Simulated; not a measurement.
Start of a relaxation of a bare Re wire along [11-20], 9 atoms a period:

```yaml
crystal:
  lattice:
    - [17.00000, 0.00000, 0.00000]
    - [0.00000, 15.50000, 0.00000]
    - [0.00000, 0.00000, 2.77000]
  atoms:
    - { symbol: Re, position: [0.33537, 0.35548, 0.00000] }
    - { symbol: Re, position: [0.33537, 0.64452, 0.00000] }
    - { symbol: Re, position: [0.38241, 0.50000, 0.50000] }
    - { symbol: Re, position: [0.47648, 0.35548, 0.50000] }
    - { symbol: Re, position: [0.47648, 0.64452, 0.50000] }
    - { symbol: Re, position: [0.52352, 0.50000, 0.00000] }
    - { symbol: Re, position: [0.61759, 0.35548, 0.00000] }
    - { symbol: Re, position: [0.61759, 0.64452, 0.00000] }
    - { symbol: Re, position: [0.66463, 0.50000, 0.50000] }
```

Level of theory: PBE (plane waves to 420 eV, PAW). Mesh 1×1×22. No spin polarisation, so a magnetic state wasn't tested. One-dimensional cell, images about 11 Å apart. An idealised model, cut from the bulk lattice. Values not marked SOC lack spin–orbit coupling. Fermi–Dirac width 0.05 eV. Atoms and the period are free.

Task: What does it relax into, and how much energy is released?

Result: The free energy falls by 1.613 eV a period.

```yaml
crystal:
  lattice:
    - [17.00000, 0.00000, 0.00000]
    - [0.00000, 15.50000, 0.00000]
    - [0.00000, 0.00000, 2.68200]
  atoms:
    - { symbol: Re, position: [0.34644, 0.35844, 0.00000] }
    - { symbol: Re, position: [0.34644, 0.64156, 0.00000] }
    - { symbol: Re, position: [0.37703, 0.50000, 0.50000] }
    - { symbol: Re, position: [0.47723, 0.35788, 0.50000] }
    - { symbol: Re, position: [0.47723, 0.64212, 0.50000] }
    - { symbol: Re, position: [0.52256, 0.50000, 0.00000] }
    - { symbol: Re, position: [0.61290, 0.36219, 0.00000] }
    - { symbol: Re, position: [0.61290, 0.63781, 0.00000] }
    - { symbol: Re, position: [0.65672, 0.50000, 0.50000] }
```
